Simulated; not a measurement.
(GaSb)n/(HgSe)m (110) superlattices, zinc blende type

Atoms and period relaxed at a fixed in-plane lattice; gaps on the mesh and listed points. Materials are held in the type named, stable or not.

Method: PBE (plane waves to 420 eV, PAW). Scalar-relativistic, without spin–orbit coupling; with elements this heavy it can move edges by tenths of an eV.

| n/m | in-plane lattice | period (Å) | PBE gap (eV) |
|---|---|---|---|
| (1) 1/9 | GaSb | 22.25 | 0.00 |
| (2) 7/7 | GaSb | 30.98 | 0.00 |
| (3) 10/4 | GaSb | 30.88 | 0.00 |
| (4) 7/7 | HgSe | 30.79 | 0.00 |
| (5) 9/7 | HgSe | 35.18 | 0.00 |
| (6) 14/4 | HgSe | 39.47 | 0.00 |
